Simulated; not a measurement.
## Input and output of a self-consistent single point for NiPt (R3m, 2 atoms in the cell) (unnamed code)

Computed with LDA (PW92), default PAW files made with PBE (plane waves; the unnamed code).

The input file:

Unnamed-code input:
```yaml
crystal:
  lattice:
    - [1.34683200, 0.77759300, 4.20849900]
    - [-1.34683200, 0.77759300, 4.20849900]
    - [0.00000000, -1.55518800, 4.20849900]
  atoms:
    - { symbol: Ni, position: [0.00396000, 0.00396000, 0.00396000], spin: 2.0 }
    - { symbol: Pt, position: [0.50000000, 0.50000000, 0.50000000] }
basis:
  ecutwfc: 420.0
kpoints:
  mp_grid:
    grid: [10, 10, 10]
hamiltonian:
  xc: lda
  pseudopotentials:
    kind: paw
magnetization:
  spin_polarized: true
scf:
  occupations:
    method: fermi_dirac
    width: 0.1
output:
  forces: true
  eigenvalues: true
  stress: true
```

Output, abridged:

```
WARN dft: RAYON_NUM_THREADS=1 ignored (pool sized by the plan → 1); use --threads N
basis.fft_grid_basis auto: the FFT boxes are laid along the combinations [[1, 0, -1], [0, 1, -1], [0, 0, 1]] of the cell's own vectors, 2.694, 2.694 and 4.487 …
Pseudopotentials: kind: paw
Pseudopotential: Ni, paw, valence charge 18
Pseudopotential: Pt, paw, valence charge 18
Crystal: 2 atoms, lattice volume = 26.445 Å³
Basis set: ecut = 420 eV, 537 PW (Γ), FFT grids on a1−a3, a2−a3, a3
Bands: 23, of which v1, the nominal top of the filled ones, is band 18 counted from 1 (17 counted from 0)
Symmetry: 6 space group operations
Space group: R3m (ITA 160), of the structure as read, at distance tolerance 3.0e-5 Å
Magnetic group: BNS 160.65 (UNI 1295), of the structure as read, at distance tolerance 3.0e-5 Å
k-points: 116 of 1000 (time reversal used)
PAW frozen core: Ni, regenerated for the run's functional, and the local potential with it
PAW frozen core: Pt, regenerated for the run's functional, and the local potential with it
Initial density: superposition of atomic densities (chi_scale 0.1, normalization cell)
Starting moments: Σ|m| = 2 μB on 1 of 2 sites
Initial wavefunctions: pseudopotential atomic-orbital guess
Eigensolver: davidson
Functional: x = slater, c = lda
SCF iter   1: F=—  HF=-18017.988576 eV  |F-HF|=—  |Δ(HF+E_count)|=         —  Δρ=1.56e-1 (↑1.17e-1 ↓1.56e-1)  dr2=7.16e0  dr2_m=3.60e0  M=0.677 μB ∫|m|=0.709 μB  β_m=0.30  ethr=3.10e-3  ⟨swp⟩=4.9  Hψ=19952  notcnv=0
Mixer restart at iter 1: flushing history
all-band conjugate gradients solve this SCF's bands
preconditioner: auto → Kerker (q_TF=auto, 2.872 Å⁻¹)
spin=Collinear: Kerker preconditioning applied to the charge; magnetization (m = ρ↑ − ρ↓) channel mixes plain (no charge-response kernel on spin).
SCF iter   2: F=—  HF=-18018.087553 eV  |F-HF|=—  |Δ(HF+E_count)|=   9.90e-2  Δρ=1.01e-1 (↑7.70e-2 ↓1.01e-1)  dr2=2.86e0  dr2_m=1.59e0  M=0.739 μB ∫|m|=0.778 μB  β_m=0.57  ethr=3.10e-3  ⟨swp⟩=2.1  Hψ=8537  notcnv=0  defer=2
SCF iter   3: F=—  HF=-18018.441463 eV  |F-HF|=—  |Δ(HF+E_count)|=   3.54e-1  Δρ=3.59e-2 (↑7.77e-3 ↓3.59e-2)  dr2=4.27e-1  dr2_m=7.81e-2  M=0.723 μB ∫|m|=0.770 μB  β_m=0.71  ethr=3.10e-3  ⟨swp⟩=2.7  Hψ=9777  notcnv=0  defer=4
SCF iter   4: F=—  HF=-18018.445898 eV  |F-HF|=—  |Δ(HF+E_count)|=   4.44e-3  Δρ=2.70e-2 (↑1.35e-2 ↓2.70e-2)  dr2=2.05e-1  dr2_m=1.81e-2  M=0.867 μB ∫|m|=0.920 μB  β_m=0.61  ethr=1.19e-3  ⟨swp⟩=2.2  Hψ=9382  notcnv=0  defer=20
SCF iter   5: F=—  HF=-18018.413066 eV  |F-HF|=—  |Δ(HF+E_count)|=   3.28e-2  Δρ=1.52e-2 (↑4.47e-3 ↓1.52e-2)  dr2=4.26e-2  dr2_m=1.06e-2  M=0.852 μB ∫|m|=0.905 μB  β_m=0.81  ethr=5.68e-4  ⟨swp⟩=2.2  Hψ=7808  notcnv=0  defer=21
SCF iter   6: F=—  HF=-18018.410799 eV  |F-HF|=—  |Δ(HF+E_count)|=   2.27e-3  Δρ=7.23e-3 (↑2.33e-3 ↓7.23e-3)  dr2=8.49e-3  dr2_m=3.92e-3  M=0.867 μB ∫|m|=0.922 μB  β_m=0.90  ethr=1.18e-4  ⟨swp⟩=2.0  Hψ=7563  notcnv=0  defer=21
SCF iter   7: F=—  HF=-18018.411061 eV  |F-HF|=—  |Δ(HF+E_count)|=   2.61e-4  Δρ=4.47e-4 (↑2.82e-4 ↓4.47e-4)  dr2=2.14e-4  dr2_m=8.67e-6  M=0.873 μB ∫|m|=0.930 μB  β_m=0.90  ethr=2.36e-5  ⟨swp⟩=2.1  Hψ=7326  notcnv=0  defer=21
SCF iter   8: F=—  HF=-18018.411101 eV  |F-HF|=—  |Δ(HF+E_count)|=   4.04e-5  Δρ=1.13e-3 (↑3.35e-4 ↓1.13e-3)  dr2=5.01e-4  dr2_m=4.13e-5  M=0.873 μB ∫|m|=0.931 μB  β_m=0.90  ethr=5.95e-7  ⟨swp⟩=2.4  Hψ=9416  notcnv=0  defer=21
SCF iter   9: F=—  HF=-18018.411066 eV  |F-HF|=—  |Δ(HF+E_count)|=   3.48e-5  Δρ=1.25e-4 (↑8.53e-5 ↓1.25e-4)  dr2=1.54e-6  dr2_m=2.46e-6  M=0.878 μB ∫|m|=0.936 μB  β_m=0.95  ethr=5.95e-7  ⟨swp⟩=2.0  Hψ=6468  notcnv=0  defer=21
SCF iter  10: F=—  HF=-18018.411066 eV  |F-HF|=—  |Δ(HF+E_count)|=   1.34e-7  Δρ=1.54e-5 (↑7.77e-6 ↓1.54e-5)  dr2=6.18e-8  dr2_m=1.18e-8  M=0.878 μB ∫|m|=0.936 μB  β_m=0.97  ethr=4.28e-9  ⟨swp⟩=2.1  Hψ=7449  notcnv=0  defer=21
SCF iter  11: F=—  HF=-18018.411066 eV  |F-HF|=—  |Δ(HF+E_count)|=   4.07e-9  Δρ=5.70e-6 (↑2.29e-6 ↓5.70e-6)  dr2=6.11e-9  dr2_m=2.69e-9  M=0.878 μB ∫|m|=0.936 μB  β_m=0.99  ethr=1.72e-10  ⟨swp⟩=2.1  Hψ=9120  notcnv=0  defer=21
SCF iter  12: F=-18018.411066 eV  HF=-18018.411066 eV  |F-HF|=2.08e-9  |Δ(HF+E_count)|=  4.66e-10  Δρ=2.99e-6 (↑1.10e-6 ↓2.99e-6)  dr2=2.26e-9  dr2_m=6.36e-10  M=0.878 μB ∫|m|=0.936 μB  ethr=1.70e-11  ⟨swp⟩=2.3  Hψ=15268  notcnv=0
SCF 1 converged in 12 iterations: F = -18018.411066 eV  dr2 = 2.26e-9
SCF converged after 12 iterations
Magnetization: 0.8783 μB (18.4392 up, 17.5608 down)
Absolute magnetization: 0.9364 μB (∫|ρ↑−ρ↓|, with the PAW one-centre terms)
Spin contamination: 0.0201 ħ² per cell (⟨S²⟩ above its minimum at these occupations)
Per-site moments (μB) at R_I (Å): [(0.7064111659382225, 1.0628230065442266), (0.193945254648773, 1.0628230065442266)]
Free energy (F): -18018.411066 eV
Harris-Foulkes:  -18018.411066 eV  (|F-HF|=2.08e-9)
Internal energy: -18018.300615 eV  (E = F + TS)
E sigma→0 (E₀):  -18018.355840 eV
Entropy (-TS):   -0.110451 eV (-55.226 meV/atom)
Fermi energy:    20.415354 eV
--- Per-component energies (eV) ---
  E_band       = -422.748280
  E_kinetic    = 921.231936
  E_local      = -5056.639140  (includes V_loc(G=0)·N_el)
  E_nonlocal   = 847.929118
  E_hartree    = 2050.627644
  E_xc         = -344.833727
  E_vxc        = -412.038090  (∫ρ·V_xc dr)
  E_paw        = -10742.868990  (= ΣΔE_a)
  E_vpaw       = -824.490276  (= ΣTr[D̂ρ^β])
  E_aug_tail   = 0.000619  (compensation charges beyond the density's cutoff)
  E_ewald      = -5694.646065
  E_core_change = 0.897990  (= ΣΔE_core)
  E_smearing   = -0.110451  (= −TS)
  E_closure    = -0.000000  (closes the sum)
  Σ components = -18018.411066   (vs F -18018.411066, Δ=0.00e0)
--- Forces (eV/Å), atoms counted from 1 ---
  atom   1  Ni     0.00000000     0.00000004    -0.48375735
  atom   2  Pt     0.00000000    -0.00000004     0.48376666
  max |Σ_I F_I| component: 9.31e-6 eV/Å
--- Stress (GPa, compression-positive) ---
       -9.331213       0.000000      -0.000000
        0.000000      -9.331213       0.000000
        0.000000       0.000000      -9.755412
  P = ⅓ Tr σ = -9.4726 GPa (-94.726 kbar)
  The stress holds the Pulay correction. Without it, at fixed plane waves, as pw.x and ABINIT print it: P = -9.5394 GPa
--- Band table (eV; the first three rows and the last of 232) ---
  k-point 0 ↑: bands = ["-82.1639", "-78.4892", "-43.0792", "-42.8963", "-42.8963", "-32.5441", "-32.4062", "-32.4062", "10.4694", "13.8748", "16.3829", "16.3829", "17.7482", "17.7482", "18.0397", "19.1259", "19.1259", "20.1813", "20.1813", [...]
  k-point 1 ↑: bands = ["-82.1632", "-78.4860", "-43.0783", "-42.9029", "-42.8979", "-32.5383", "-32.4544", "-32.4179", "10.8515", "14.1249", "16.1814", "16.6601", "17.4375", "17.8018", "18.1096", "18.8790", "19.0340", "19.1660", "20.0844", [...]
  k-point 2 ↑: bands = ["-82.1613", "-78.4776", "-43.0757", "-42.9204", "-42.9024", "-32.5795", "-32.5231", "-32.4485", "11.8892", "14.6956", "15.8816", "16.5793", "17.3838", "17.9762", "18.1073", "18.3150", "18.8844", "19.3034", "19.8404", [...]
  k-point 115 ↓: bands = ["-81.3281", "-78.3792", "-42.2649", "-42.0881", "-42.0881", "-32.3982", "-32.2885", "-32.2885", "11.6695", "14.2549", "16.3805", "16.6875", "16.6875", "18.5557", "19.0526", "19.0526", "19.2763", "19.2763", "19.7443", [...]
```

The run converged in 12 iterations.

The starting cell comes from a database of computed structures (which also holds hypothetical and non-ambient phases and stackings), without a prior relaxation at this level. Its lattice was rescaled by up to half a per cent. One atom was moved a little off its site on purpose. Spin-orbit coupling is off. With one magnetic atom in the cell only a parallel order is possible. With a pressure of about -9 GPa the cell is away from its equilibrium volume at this level. The unnamed code's pressure includes its estimate of the finite-basis (Pulay) stress.
